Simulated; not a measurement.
For SiF₄ (I-43m, No. 217), r²SCAN (PAW) gives:

- lattice parameter a = 5.367 Å
- cohesive energy = 5.02 eV/atom
- band gap at the measured cell = 8.92 eV

What does PBE0 (plane waves, PAW) give for the same quantities?


- lattice constant a: 5.695 Å (grows by 6.1 %)
- cohesive energy: 4.85 eV/atom (decreases by 0.17 eV/atom)
- band gap at the measured cell: 11.07 eV (grows by 2.15 eV)

Changes are worked out from the printed values.

Unless a cell is named, each level is at its own relaxed cell (r²SCAN 15.46, PBE0 18.47 Å³/atom).

Density-functional gaps are differences of (generalised) Kohn–Sham levels.

Caveats: the relaxation could not lower the start's symmetry, so the cell can be a saddle point above a distorted one (r²SCAN, PBE0). The program's density-functional and Hartree–Fock values are scalar-relativistic unless marked +SOC, with PAW data made under PBE.
